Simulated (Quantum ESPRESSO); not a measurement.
**Parameter sweep on a (101) slab of TiN (cut from a parent of space group no. 225; 16 atoms in the cell)**

```
CELL_PARAMETERS angstrom
      4.21835     0.00000     0.00000
      0.00000     5.96564     0.00000
      0.00000     0.00000    18.49850
ATOMIC_POSITIONS crystal
  Ti 0.00000 0.62500 0.45947
  Ti 0.50000 0.37500 0.37841
  Ti 0.00000 0.12500 0.45947
  Ti 0.50000 0.87500 0.37841
  Ti 0.00000 0.12500 0.62159
  Ti 0.50000 0.87500 0.54053
  Ti 0.00000 0.62500 0.62159
  Ti 0.50000 0.37500 0.54053
  N  0.00000 0.87500 0.37841
  N  0.50000 0.12500 0.45947
  N  0.00000 0.37500 0.37841
  N  0.50000 0.62500 0.45947
  N  0.00000 0.37500 0.54053
  N  0.50000 0.62500 0.62159
  N  0.00000 0.87500 0.54053
  N  0.50000 0.12500 0.62159
```

Base run A: PBE, PseudoDojo standard norm-conserving (PBE) pseudopotentials run with Quantum ESPRESSO, self-consistent single point.

Its settings: ecutwfc = 85 Ry; occupations = smearing; smearing = gaussian; degauss = 0.0073499 Ry; potentials = {Ti: Ti.upf, N: N.upf}; K_POINTS = automatic 5 3 1 0 0 0; conv_thr = 1e-10 Ry; mixing_beta = 0.3.

The starting cell comes from a database of computed structures (which also holds hypothetical and non-ambient phases and stackings), without a prior relaxation at this level. The slab is cut from that crystal, and its faces are unrelaxed. Its lattice was rescaled in the plane by a random factor within 2.5 % of one. Spin polarisation is off, so a magnetic state, if there is one, cannot be reached. In the base run, forces exceed 1 eV/Å. Without a gap this mesh is coarse (it stands for a supercell whose shortest in-plane vector is 18 Å).

ΔF is the free energy per atom less that of run A. 

Run A gave: largest force (eV/Å) 1.882; TS (meV/atom) 3.7.

Runs:
- B: degauss, smearing = 0.0036749 Ry, gaussian
- C: degauss, smearing = 0.0073499 Ry, fermi-dirac
- D: degauss, smearing = 0.0147 Ry, fermi-dirac
- E: degauss, smearing = 0.0147 Ry, methfessel-paxton
- F: degauss, smearing = 0.02205 Ry, methfessel-paxton
- G: degauss, smearing = 0.0147 Ry, marzari-vanderbilt
- H: degauss, smearing = 0.02205 Ry, marzari-vanderbilt

Problem. What does run F change against A?

Solution. The free energy rises by 1.3 meV/atom and the largest force goes from 1.882 to 1.869 eV/Å.

Problem. What does run C change against A?

Solution. The free energy drops by 8.8 meV/atom and the largest force goes from 1.882 to 1.851 eV/Å.

```json
[
 {"run": "A", "ΔF (meV/atom)": "0.00", "largest force (eV/Å)": "1.882", "TS (meV/atom)": "3.7"},
 {"run": "B", "ΔF (meV/atom)": "1.50", "largest force (eV/Å)": "1.881", "TS (meV/atom)": "1.1"},
 {"run": "C", "ΔF (meV/atom)": "-8.8", "largest force (eV/Å)": "1.851", "TS (meV/atom)": "19.5"},
 {"run": "D", "ΔF (meV/atom)": "-37.7", "largest force (eV/Å)": "1.774", "TS (meV/atom)": "76.8"},
 {"run": "E", "ΔF (meV/atom)": "1.47", "largest force (eV/Å)": "1.883", "TS (meV/atom)": "0.8"},
 {"run": "F", "ΔF (meV/atom)": "1.31", "largest force (eV/Å)": "1.869", "TS (meV/atom)": "-0.3"},
 {"run": "G", "ΔF (meV/atom)": "-0.20", "largest force (eV/Å)": "1.874", "TS (meV/atom)": "2.9"},
 {"run": "H", "ΔF (meV/atom)": "-1.21", "largest force (eV/Å)": "1.874", "TS (meV/atom)": "2.2"}
]
```
